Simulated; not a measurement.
Defect: interstitial Te in zinc-blende ZnTe, charge state -2. The step: a concerted move, in which Te travels most; the atom moves 1.57 Å along (0.19, -0.12, -0.12) of the unit cell; the moving atom starts with neighbours 3 Zn at 2.60, Zn at 2.64 Å and ends with Te at 3.14; Zn at 2.57, Zn at 2.59, Zn at 2.65 Å. A PBE band (plane-wave PAW, one k-point at (0.250, 0.250, 0.250), 64 host sites, 67 SCF runs with any check of the saddle's order, static, no finite-size correction) gives a forward barrier of 0.035 eV. The saddle point's order was not checked. The charge state is imposed; whether it is stable for some Fermi level was not computed. Sites that were not tried may lie lower. The start lies 0.062 eV above the lowest site run (PBE).

Single points at the band's start and saddle point can refine it. Rough cost of one point, in units of the band's mean SCF on the same machine:

| Level | Cost of one point |
|---|---|
| PBE, a 2×2×2 k-point mesh shifted by half a step | about 7 |
| r2SCAN at 500 eV, one k-point at (0.250, 0.250, 0.250) | about 3 |

**Question.** Which of these move the barrier by more than 0.1 eV, and how far does each move it?

**Answer.** Not one does. PBE, a 2×2×2 k-point mesh shifted by half a step: +0.03 eV; r2SCAN at 500 eV, one k-point at (0.250, 0.250, 0.250): -0.01 eV. Each functional is compared with PBE at the same k-points.

The program is an electronic-structure code.
